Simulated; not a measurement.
## Effect of two layers a cell, second turned by 180° and shifted by a/√3 one way, start P6_3mc on Bi2Te3

The parent structure is Bi2Te3 in the Bi2Te3 type structure (space group R-3m, No. 166; a = 4.395 Å, c = 31.384 Å (hexagonal axes)).

One thing is altered: the layers are restacked (two layers a cell, second turned by 180° and shifted by a/√3 one way, start P6_3mc; a/√3 is a third of the long diagonal of a hexagonal layer's cell, and shifts in brackets are in units of the in-plane vectors) and relaxed.

Method: r2SCAN+rVV10 (plane waves to 500 eV, PAW, spin-orbit coupling left out). k-mesh 9×9×2 (Γ-centred); smearing 0.05 eV (Fermi–Dirac), for the changed cell.

```csv
quantity,base,changed,shift
shortest interatomic distance,3.061 Å,3.057 Å,-0.004 Å
band gap,0.68 eV,0.78 eV,+0.10 eV
"gap character (in this cell's own zone, which can be folded)",direct at Γ,direct at Γ,–
```

Final structure:

```
CELL_PARAMETERS angstrom
      4.38060     0.00000     0.00000
     -2.19030     3.79371     0.00000
      0.00000     0.00000    21.22160
ATOMIC_POSITIONS crystal
  Te 0.66667 0.33333 0.99825
  Bi 0.00000 0.00000 0.91715
  Te 0.33333 0.66667 0.82078
  Bi 0.66667 0.33333 0.72399
  Te 0.00000 0.00000 0.64307
  Te 0.33333 0.66667 0.49825
  Bi 0.00000 0.00000 0.41715
  Te 0.66667 0.33333 0.32078
  Bi 0.33333 0.66667 0.22399
  Te 0.00000 0.00000 0.14307
```

With Bi and Te present, leaving out spin-orbit coupling can change the band edges. No phonon test of stability was made. Labels are those of the standard path for the cell's own space group.

The program is a code for electronic structure.
